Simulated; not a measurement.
ZrN: thickness series

Start from ZrN in the rock salt structure (space group Fm-3m, No. 225).

```xyz
2
Lattice="0.0000 2.2976 2.2976 2.2976 0.0000 2.2976 2.2976 2.2976 0.0000" Properties=species:S:1:pos:R:3 pbc="T T T"
N      0.0000     0.0000     0.0000
Zr     2.2976     2.2976     2.2976
```

Cartesian axes are those of the cell as printed.

Free-standing slabs (2 atom(s) a layer) normal to the z axis with 15 Å of vacuum; in-plane cell held at bulk.

The values are results of PBE (PAW, scalar-relativistic without spin-orbit coupling), earlier PAW set, not measurements.

Notes on the quantities. excess energy per area of both faces: slab less bulk energy over the cell's area: twice a surface energy; uncertain by up to 0.2 J/m²; layer's space group: with vacuum.

```tsv
change	thickness between the outermost nuclei	excess energy per area of both faces	shortest interatomic distance	layer's space group
base	–	–	2.298 Å	–
1 layer	–	–	2.298 Å	P4/mmm (No. 123)
2 layers	2.36 Å	2.8 J/m²	2.241 Å	P4/nmm (No. 129)
3 layers	4.75 Å	2.7 J/m²	2.161 Å	P4/mmm (No. 123)
4 layers	6.96 Å	2.8 J/m²	2.142 Å	P4/nmm (No. 129)
5 layers	9.31 Å	2.8 J/m²	2.179 Å	P4/mmm (No. 123)
6 layers	11.59 Å	2.7 J/m²	2.142 Å	P4/nmm (No. 129)
7 layers	13.89 Å	2.8 J/m²	2.168 Å	P4/mmm (No. 123)
```

The excess energy carries the mismatch between the slab's and the bulk's meshes. Whether these cells are dynamically stable was not tested. All final runs are without spin polarisation. An odd electron count without spin: ZrN.
